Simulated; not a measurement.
Consider this model of amorphous Ge₂₀Te₈₀.

```yaml
crystal:
  lattice:
    - [15.11369, -0.02134, -0.30207]
    - [-0.02134, 14.93228, 0.51682]
    - [-0.30207, 0.51682, 15.43845]
  atoms:
    - { symbol: Ge, position: [0.60735, 0.48665, 0.90734] }
    - { symbol: Ge, position: [0.38004, 0.14141, 0.14310] }
    - { symbol: Ge, position: [0.46437, 0.24280, 0.58987] }
    - { symbol: Ge, position: [0.90763, 0.04217, 0.79371] }
    - { symbol: Ge, position: [0.65649, 0.93427, 0.71949] }
    - { symbol: Ge, position: [0.37689, 0.89218, 0.45883] }
    - { symbol: Ge, position: [0.98792, 0.02274, 0.40317] }
    - { symbol: Ge, position: [0.37556, 0.51928, 0.03614] }
    - { symbol: Ge, position: [0.04853, 0.28489, 0.44175] }
    - { symbol: Ge, position: [0.10219, 0.88015, 0.83901] }
    - { symbol: Ge, position: [0.36491, 0.64277, 0.34401] }
    - { symbol: Ge, position: [0.57639, 0.74356, 0.89138] }
    - { symbol: Ge, position: [0.76151, 0.15310, 0.05486] }
    - { symbol: Ge, position: [0.92591, 0.32745, 0.68008] }
    - { symbol: Ge, position: [0.62151, 0.73391, 0.47452] }
    - { symbol: Ge, position: [0.07284, 0.45636, 0.23782] }
    - { symbol: Ge, position: [0.16611, 0.39142, 0.75338] }
    - { symbol: Ge, position: [0.00251, 0.77009, 0.30473] }
    - { symbol: Ge, position: [0.86682, 0.78718, 0.80730] }
    - { symbol: Ge, position: [0.75642, 0.22758, 0.39614] }
    - { symbol: Te, position: [0.72753, 0.33695, 0.23981] }
    - { symbol: Te, position: [0.80454, 0.81898, 0.34385] }
    - { symbol: Te, position: [0.68134, 0.07962, 0.32810] }
    - { symbol: Te, position: [0.82769, 0.20183, 0.78756] }
    - { symbol: Te, position: [0.77003, 0.53305, 0.63911] }
    - { symbol: Te, position: [0.38717, 0.38922, 0.64134] }
    - { symbol: Te, position: [0.18680, 0.38196, 0.48438] }
    - { symbol: Te, position: [0.56245, 0.48345, 0.55664] }
    - { symbol: Te, position: [0.53860, 0.50482, 0.27843] }
    - { symbol: Te, position: [0.14768, 0.69653, 0.19994] }
    - { symbol: Te, position: [0.38180, 0.98291, 0.60634] }
    - { symbol: Te, position: [0.97784, 0.73978, 0.94026] }
    - { symbol: Te, position: [0.24091, 0.94911, 0.33689] }
    - { symbol: Te, position: [0.77224, 0.93560, 0.86300] }
    - { symbol: Te, position: [0.54030, 0.88321, 0.40107] }
    - { symbol: Te, position: [0.82353, 0.31635, 0.98752] }
    - { symbol: Te, position: [0.75220, 0.56903, 0.96535] }
    - { symbol: Te, position: [0.08759, 0.16326, 0.33261] }
    - { symbol: Te, position: [0.72650, 0.81241, 0.62852] }
    - { symbol: Te, position: [0.33812, 0.71693, 0.50662] }
    - { symbol: Te, position: [0.76572, 0.01577, 0.49847] }
    - { symbol: Te, position: [0.93845, 0.40160, 0.34468] }
    - { symbol: Te, position: [0.10072, 0.48851, 0.61367] }
    - { symbol: Te, position: [0.50084, 0.67822, 0.59485] }
    - { symbol: Te, position: [0.19545, 0.84465, 0.00242] }
    - { symbol: Te, position: [0.03930, 0.30364, 0.83828] }
    - { symbol: Te, position: [0.00474, 0.57046, 0.11422] }
    - { symbol: Te, position: [0.26757, 0.25922, 0.71535] }
    - { symbol: Te, position: [0.98022, 0.30393, 0.09457] }
    - { symbol: Te, position: [0.19290, 0.73996, 0.75195] }
    - { symbol: Te, position: [0.41697, 0.68997, 0.09392] }
    - { symbol: Te, position: [0.02221, 0.03003, 0.93479] }
    - { symbol: Te, position: [0.50156, 0.87630, 0.77477] }
    - { symbol: Te, position: [0.50380, 0.27172, 0.87357] }
    - { symbol: Te, position: [0.12681, 0.94296, 0.50294] }
    - { symbol: Te, position: [0.97628, 0.58970, 0.42244] }
    - { symbol: Te, position: [0.65493, 0.08751, 0.62239] }
    - { symbol: Te, position: [0.33534, 0.13876, 0.50051] }
    - { symbol: Te, position: [0.19112, 0.33485, 0.19826] }
    - { symbol: Te, position: [0.25025, 0.99556, 0.78489] }
    - { symbol: Te, position: [0.96269, 0.18972, 0.55893] }
    - { symbol: Te, position: [0.60282, 0.62537, 0.07794] }
    - { symbol: Te, position: [0.88940, 0.22432, 0.26753] }
    - { symbol: Te, position: [0.16985, 0.55498, 0.34811] }
    - { symbol: Te, position: [0.87323, 0.46842, 0.78749] }
    - { symbol: Te, position: [0.07982, 0.76005, 0.46827] }
    - { symbol: Te, position: [0.53251, 0.41782, 0.04773] }
    - { symbol: Te, position: [0.04043, 0.94759, 0.25313] }
    - { symbol: Te, position: [0.30881, 0.79943, 0.23651] }
    - { symbol: Te, position: [0.27497, 0.02325, 0.97034] }
    - { symbol: Te, position: [0.04774, 0.60361, 0.76808] }
    - { symbol: Te, position: [0.50717, 0.99110, 0.96232] }
    - { symbol: Te, position: [0.43170, 0.45474, 0.42553] }
    - { symbol: Te, position: [0.82361, 0.75312, 0.17901] }
    - { symbol: Te, position: [0.48970, 0.14429, 0.74272] }
    - { symbol: Te, position: [0.87049, 0.04372, 0.15665] }
    - { symbol: Te, position: [0.62713, 0.19813, 0.15909] }
    - { symbol: Te, position: [0.27444, 0.47493, 0.86049] }
    - { symbol: Te, position: [0.66646, 0.35921, 0.81463] }
    - { symbol: Te, position: [0.42436, 0.24918, 0.27197] }
    - { symbol: Te, position: [0.29946, 0.72848, 0.91021] }
    - { symbol: Te, position: [0.13153, 0.35588, 0.99423] }
    - { symbol: Te, position: [0.00113, 0.95525, 0.66982] }
    - { symbol: Te, position: [0.62533, 0.29870, 0.53280] }
    - { symbol: Te, position: [0.34724, 0.44990, 0.20930] }
    - { symbol: Te, position: [0.14718, 0.54608, 0.98139] }
    - { symbol: Te, position: [0.53927, 0.69332, 0.31801] }
    - { symbol: Te, position: [0.66480, 0.09569, 0.91038] }
    - { symbol: Te, position: [0.51122, 0.01991, 0.13986] }
    - { symbol: Te, position: [0.92911, 0.90257, 0.03967] }
    - { symbol: Te, position: [0.49379, 0.10828, 0.39208] }
    - { symbol: Te, position: [0.81355, 0.38874, 0.53930] }
    - { symbol: Te, position: [0.80766, 0.66164, 0.46100] }
    - { symbol: Te, position: [0.67362, 0.80244, 0.07642] }
    - { symbol: Te, position: [0.34174, 0.22333, 0.99031] }
    - { symbol: Te, position: [0.93813, 0.72463, 0.66599] }
    - { symbol: Te, position: [0.48369, 0.59879, 0.83499] }
    - { symbol: Te, position: [0.11445, 0.10692, 0.68075] }
    - { symbol: Te, position: [0.22592, 0.05821, 0.15866] }
    - { symbol: Te, position: [0.71428, 0.68871, 0.78985] }
```

Calculation: PBE, scalar-relativistic without spin-orbit coupling, PAW (unnamed code default set, large-core Te) (plane waves to 420 eV). Neutral PBE cell, relaxed on the zone centre alone; sampling for pressure and energy: a 2×2×2 Γ-centred mesh; Fermi-Dirac width 0.05 eV; no spin polarisation.

The cell was made by melting and quenching with the CHGNet potential and then relaxed with DFT. The hot cell started wider than the set density and was brought back towards it in steps. It is the lowest in DFT energy of 4 quenches. It is a model cell: composition and starting density were chosen by hand, and all elements were melted together. No dispersion term was used. Its density started from a set value of 5.57 and ended at 5.57 g/cm³. The quench (nominally 21 K/ps over its main leg) was far faster than any real one, so the model tends to hold more defects than a real film. Values belong to this one cell and scatter from quench to quench. The volume was held where the preparation left it and the shape relaxed.

Problem. Give the pressure, the energy against reference phases and the spacing of the highest filled and lowest empty levels.

Solution. 
| Property | Value |
|---|---|
| Pressure on a 2×2×2 Γ-centred mesh | 0.68 GPa |
| Largest force and stress component on that mesh (the relaxation ran on the zone centre alone) | 0.20 eV/Å and 0.7 GPa |
| Energy relative to trigonal Te + GeTe (R3m) (lowest mix at this level among the phases computed, not always the ambient ones) | 0.109 eV/atom |
| Gap on a 2×2×2 Γ-centred mesh (PBE) | within the smearing (under twice its width) |

Problem. At PBE and the zone centre, how localised are the states just below and above the Fermi level (participation number: the atoms over which a state spreads)?

Solution. The highest filled state is spread over 52.4 atoms' worth, largest on Te70, with weights by element (charge in smoothed Voronoi cells) Te 0.89, Ge 0.11. The lowest empty state is spread over 37.5 atoms' worth, largest on Te33, with weights by element (charge in smoothed Voronoi cells) Te 0.87, Ge 0.13.

At the zone centre these two states lie 0.30 eV apart. On the 2×2×2 mesh the spacing falls within the smearing, and levels near the Fermi energy are partly filled. So small a spacing in one fast-quenched cell at PBE doesn't show the material to be a metal.

Neighbours within Ge-Ge 2.85 Å, Ge-Te 3.04 Å, Te-Te 3.31 Å count as bonded.
